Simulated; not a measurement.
We look at the formation energy of the neutral Si_i + 2 V_C in C (diamond, Fd-3m). Reaction: Si (diamond) + 214 C (diamond) → cell A.

Cell A: a supercell of 216 sites of C (diamond, Fd-3m) with two empty C sites amid 4 C; Si off the lattice sites (6 C at 1.99 Å); the closest two of these centres are 0.8 Å apart, the farthest 1.5 Å; spin state with PBE: net moment 1.9 μB a cell, k-point mesh 2×2×2.
```
CELL_PARAMETERS angstrom
     10.71474     0.00000     0.00000
      0.00000    10.71474     0.00000
      0.00000     0.00000    10.71474
ATOMIC_POSITIONS crystal
  C  0.16696 0.16712 0.16729
  C  0.25069 0.25085 0.25102
  C  0.99994 0.00010 0.16661
  C  0.08347 0.08362 0.25012
  C  0.99994 0.16643 0.00027
  C  0.08347 0.24994 0.08380
  C  0.16628 0.00010 0.00027
  C  0.24978 0.08363 0.08380
  C  0.16709 0.16725 0.50049
  C  0.25036 0.25051 0.58446
  C  0.99969 0.99984 0.49988
  C  0.08310 0.08325 0.58357
  C  0.00056 0.16681 0.33350
  C  0.08409 0.25041 0.41706
  C  0.16666 0.00071 0.33350
  C  0.25025 0.08424 0.41707
  C  0.16633 0.16647 0.83387
  C  0.24957 0.24973 0.91766
  C  0.99931 0.99946 0.83333
  C  0.08284 0.08299 0.91684
  C  0.00005 0.16581 0.66694
  C  0.08290 0.24942 0.75045
  C  0.16567 0.00019 0.66694
  C  0.24927 0.08305 0.75045
  C  0.16709 0.50032 0.16742
  C  0.25036 0.58429 0.25068
  C  0.00056 0.33333 0.16698
  C  0.08409 0.41689 0.25058
  C  0.99969 0.49970 0.00001
  C  0.08310 0.58339 0.08342
  C  0.16665 0.33333 0.00089
  C  0.25025 0.41689 0.08442
  C  0.16684 0.50046 0.50063
  C  0.24914 0.58373 0.58390
  C  0.00044 0.33306 0.50018
  C  0.08323 0.41658 0.58365
  C  0.00044 0.50001 0.33323
  C  0.08323 0.58349 0.41675
  C  0.16801 0.33425 0.33442
  C  0.25191 0.41835 0.41851
  C  0.16527 0.49983 0.83455
  C  0.24855 0.58325 0.91784
  C  0.99989 0.33281 0.83384
  C  0.08275 0.41632 0.91744
  C  0.99955 0.49960 0.66668
  C  0.08235 0.58309 0.75019
  C  0.16622 0.33320 0.66748
  C  0.24776 0.41616 0.75217
  C  0.16633 0.83370 0.16665
  C  0.24957 0.91749 0.24990
  C  0.00004 0.66677 0.16599
  C  0.08290 0.75028 0.24960
  C  0.99931 0.83315 0.99964
  C  0.08284 0.91666 0.08317
  C  0.16567 0.66676 0.00037
  C  0.24927 0.75028 0.08322
  C  0.16527 0.83438 0.50001
  C  0.24855 0.91767 0.58343
  C  0.99955 0.66651 0.49977
  C  0.08235 0.75002 0.58326
  C  0.99989 0.83367 0.33299
  C  0.08274 0.91727 0.41650
  C  0.16621 0.66731 0.33337
  C  0.24776 0.75200 0.41633
  C  0.16545 0.83336 0.83353
  C  0.24924 0.91661 0.91679
  C  0.99870 0.66620 0.83285
  C  0.08222 0.74976 0.91645
  C  0.99870 0.83268 0.66638
  C  0.08223 0.91628 0.74994
  C  0.16567 0.66680 0.66697
  C  0.24862 0.75026 0.75044
  C  0.50016 0.16726 0.16743
  C  0.58413 0.25053 0.25070
  C  0.33317 0.00071 0.16699
  C  0.41673 0.08424 0.25059
  C  0.33317 0.16681 0.00089
  C  0.41673 0.25041 0.08442
  C  0.49954 0.99984 0.00002
  C  0.58323 0.08325 0.08343
  C  0.50031 0.16701 0.50064
  C  0.58359 0.24930 0.58391
  C  0.33291 0.00059 0.50018
  C  0.41642 0.08339 0.58366
  C  0.33409 0.16818 0.33442
  C  0.41819 0.25207 0.41852
  C  0.49985 0.00059 0.33325
  C  0.58333 0.08339 0.41676
  C  0.49968 0.16541 0.83456
  C  0.58310 0.24869 0.91785
  C  0.33266 0.00003 0.83384
  C  0.41617 0.08289 0.91744
  C  0.33305 0.16637 0.66748
  C  0.41600 0.24791 0.75217
  C  0.49945 0.99970 0.66669
  C  0.58293 0.08250 0.75020
  C  0.50031 0.50047 0.16718
  C  0.58359 0.58374 0.24947
  C  0.33409 0.33425 0.16835
  C  0.41819 0.41836 0.25224
  C  0.33291 0.50000 0.00076
  C  0.41643 0.58349 0.08356
  C  0.49985 0.33306 0.00076
  C  0.58333 0.41658 0.08356
  C  0.33612 0.33628 0.50252
  C  0.41534 0.41549 0.59350
  C  0.33611 0.50236 0.33644
  C  0.41534 0.59332 0.41566
  C  0.50221 0.33630 0.33648
  C  0.59319 0.41553 0.41571
  C  0.49920 0.49934 0.83397
  C  0.58247 0.58262 0.91626
  C  0.33267 0.33282 0.83449
  C  0.41613 0.41628 0.91745
  C  0.33073 0.49962 0.67034
  C  0.41276 0.58347 0.75238
  C  0.49947 0.33087 0.67036
  C  0.58331 0.41290 0.75239
  C  0.49968 0.83438 0.16560
  C  0.58310 0.91767 0.24888
  C  0.33305 0.66731 0.16654
  C  0.41600 0.75199 0.24809
  C  0.33266 0.83366 0.00021
  C  0.41617 0.91726 0.08307
  C  0.49945 0.66651 0.99988
  C  0.58293 0.75002 0.08267
  C  0.49920 0.83379 0.49952
  C  0.58247 0.91609 0.58280
  C  0.33073 0.67017 0.49979
  C  0.41277 0.75221 0.58365
  C  0.33267 0.83432 0.33299
  C  0.41613 0.91727 0.41647
  C  0.49946 0.67017 0.33105
  C  0.58331 0.75222 0.41308
  C  0.49866 0.83258 0.83276
  C  0.58262 0.91584 0.91602
  C  0.33094 0.66692 0.83535
  C  0.41562 0.74988 0.91690
  C  0.33094 0.83517 0.66710
  C  0.41562 0.91672 0.75007
  C  0.48961 0.66760 0.66777
  C  0.58059 0.74682 0.74699
  C  0.83354 0.16648 0.16666
  C  0.91734 0.24973 0.24990
  C  0.66661 0.00019 0.16600
  C  0.75011 0.08305 0.24960
  C  0.66661 0.16582 0.00037
  C  0.75012 0.24942 0.08323
  C  0.83300 0.99946 0.99964
  C  0.91650 0.08299 0.08317
  C  0.83424 0.16541 0.50001
  C  0.91753 0.24870 0.58343
  C  0.66636 0.99971 0.49978
  C  0.74987 0.08250 0.58326
  C  0.66716 0.16637 0.33338
  C  0.75185 0.24791 0.41632
  C  0.83351 0.00004 0.33299
  C  0.91711 0.08289 0.41650
  C  0.83321 0.16560 0.83353
  C  0.91646 0.24939 0.91678
  C  0.66604 0.99884 0.83286
  C  0.74961 0.08237 0.91646
  C  0.66665 0.16581 0.66698
  C  0.75011 0.24876 0.75044
  C  0.83253 0.99884 0.66637
  C  0.91613 0.08237 0.74994
  C  0.83423 0.49984 0.16559
  C  0.91752 0.58326 0.24887
  C  0.66716 0.33321 0.16655
  C  0.75185 0.41616 0.24809
  C  0.66636 0.49960 0.99987
  C  0.74987 0.58308 0.08268
  C  0.83351 0.33282 0.00021
  C  0.91711 0.41632 0.08306
  C  0.83364 0.49935 0.49951
  C  0.91593 0.58262 0.58278
  C  0.67004 0.33086 0.49980
  C  0.75208 0.41290 0.58364
  C  0.67003 0.49963 0.33105
  C  0.75208 0.58347 0.41308
  C  0.83417 0.33283 0.33299
  C  0.91713 0.41629 0.41646
  C  0.83241 0.49881 0.83273
  C  0.91568 0.58277 0.91601
  C  0.66678 0.33108 0.83535
  C  0.74973 0.41577 0.91689
  C  0.66742 0.48973 0.66774
  C  0.74664 0.58072 0.74696
  C  0.83503 0.33108 0.66710
  C  0.91657 0.41577 0.75005
  C  0.83321 0.83336 0.16578
  C  0.91645 0.91661 0.24957
  C  0.66664 0.66680 0.16599
  C  0.75011 0.75026 0.24894
  C  0.66605 0.83268 0.99902
  C  0.74961 0.91628 0.08255
  C  0.83253 0.66620 0.99902
  C  0.91613 0.74976 0.08254
  C  0.83242 0.83257 0.49898
  C  0.91569 0.91584 0.58295
  C  0.66743 0.66758 0.48993
  C  0.74667 0.74682 0.58090
  C  0.66678 0.83517 0.33126
  C  0.74973 0.91672 0.41595
  C  0.83503 0.66693 0.33126
  C  0.91657 0.74988 0.41595
  C  0.83210 0.83224 0.83242
  C  0.91582 0.91597 0.91615
  C  0.66459 0.66474 0.83119
  C  0.74869 0.74884 0.91509
  C  0.66459 0.83102 0.66492
  C  0.74869 0.91492 0.74902
  C  0.83087 0.66474 0.66490
  C  0.91476 0.74884 0.74901
  Si 0.54144 0.54162 0.54177
```

Reference: Si (diamond, Fd-3m), 2 atoms in the cell, k-point mesh 10×10×10 on the run's own vectors. Conventional cell: a = 5.4700 Å, b = 5.4700 Å, c = 5.4700 Å, α = 90.00°, β = 90.00°, γ = 90.00°.

Reference: C (diamond, Fd-3m), 216 atoms in the cell, the relaxed perfect crystal repeated, atoms not moved again, k-point mesh 2×2×2 on the run's own vectors.

All numbers come from an electronic-structure code, plane waves with PAW, the program's default PAW set, cutoff 500 eV. The structures are at rest with PBE, within the held lattices; other levels are single points on them. Neutral cells; Fermi-Dirac smearing of at most 0.05 eV in the solids, energies taken to zero width. The lattices are those relaxed with PBE, so at other levels the solids can be strained. Larger cells are relaxed from a start prepared with the learned potential CHGNet, on a coarser mesh till forces fall under 0.03 eV/Å, which some starts already meet. A dispersion term (D3(BJ), or D4 for r2SCAN) was computed beside these levels and is taken off wherever the name lacks it. The PAW files were made for PBE and serve at the other functionals too. Space groups of crystals are read within 0.01 Å. Static lattices, no vibrational contributions. Cells are local rest points, mostly with their start's symmetry. No search over spin orders was made beyond those shown. No correction for cell size. Mesh and cell size may move defect energies by 0.1 eV or more.

Q: What is the computed value (r2SCAN)?

A: 5.71 eV, for Si (diamond) + 214 C (diamond) → cell A.
